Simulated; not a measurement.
Start from SnSe₂ in the CdI2 type structure (space group P-3m1, No. 164; a = 3.7936 Å, c = 5.7438 Å; layered, stacked along the Cartesian z axis).

The other end (x = 1) is PtSe2 in the CdI2 type structure (space group P-3m1, No. 164; layered): 18.68 Å³/atom, gap zero.

The values are results of DFT with PBEsol-D3(BJ), PAW potentials and a 420 eV plane-wave cutoff, no spin-orbit coupling, not measurements.

For the base:

```
Property           Result
---------------  --------
Volume per atom  23.86 Å³
```

Now apply this change: Pt replaces 50.0 % of the Sn, ordered in a cell of 6 atoms (starting symmetry C2/m) and fully relaxed.

Starting cell:

```
CELL_PARAMETERS angstrom
     -3.65117     0.00000     0.00000
      0.00000    -6.32400     0.00000
      1.82558     3.16200     5.52808
ATOMIC_POSITIONS crystal
  Sn 0.00000 0.00000 0.00000
  Pt 0.50000 0.50000 0.00000
  Se 0.13801 0.80468 0.27602
  Se 0.63801 0.30468 0.27602
  Se 0.86199 0.19532 0.72398
  Se 0.36199 0.69532 0.72398
```

Q: Predict the new mean first-shell distances and volume per atom.

A: The mean first-shell distances comes out as Sn–Se 2.687 Å (end compound 2.704 Å), Pt–Se 2.520 Å (end compound 2.500 Å); the volume per atom decreases by 2.61 Å³ (23.86 Å³ → 21.25 Å³).

Each cell is one ordered arrangement of few atoms, which overstates ordering effects compared with a random alloy. No phonon test of stability was made. All final runs are without spin polarisation. PtSe2 kept the space group P-3m1 and its six equal Pt–Se bonds on relaxing, but its layers moved much closer together (c = 4.63 Å). PBEsol with D3(BJ) tends to bind such layers too tightly, which makes the volumes too small. Gaps under 0.05 eV, about the width of the smearing, are given as zero. The zero or small gap of SnPtSe4 and SnSe2 can change with the level of theory.
